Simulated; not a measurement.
Antifluorite K₂Te, treated with PBE0-D3(BJ) (PAW).

Settings: plane-wave cutoff 460 eV, 6×6×6 k mesh, Fermi–Dirac smearing 0.01 eV, scalar-relativistic PAW data made under PBE.

Properties against volume:

```json
[
 {"V (Å³/atom)": "40.692", "P (GPa)": "1.00", "direct gap at Γ (eV)": "3.997", "smallest gap on the k mesh (eV)": "3.901"},
 {"V (Å³/atom)": "41.762", "P (GPa)": "0.50", "direct gap at Γ (eV)": "3.912", "smallest gap on the k mesh (eV)": "3.833"},
 {"V (Å³/atom)": "42.833", "P (GPa)": "0.07", "direct gap at Γ (eV)": "3.831", "smallest gap on the k mesh (eV)": "3.765"},
 {"V (Å³/atom)": "43.904", "P (GPa)": "-0.31", "direct gap at Γ (eV)": "3.754", "smallest gap on the k mesh (eV)": "3.698"},
 {"V (Å³/atom)": "44.379", "P (GPa)": "-0.47", "direct gap at Γ (eV)": "3.721", "smallest gap on the k mesh (eV)": "3.669"},
 {"V (Å³/atom)": "44.975", "P (GPa)": "-0.65", "direct gap at Γ (eV)": "3.680", "smallest gap on the k mesh (eV)": "3.633"}
]
```

The fundamental gap (3.75 eV at the equilibrium volume, with added k points) lies elsewhere than Γ–Γ.

Each row is a single point in the cubic cell, which has no free parameter but its volume; distortions were not tried.

Spin–orbit coupling is not included; with these elements it can move the gap by several tenths of an eV or more.

The program is a code for electronic structure.
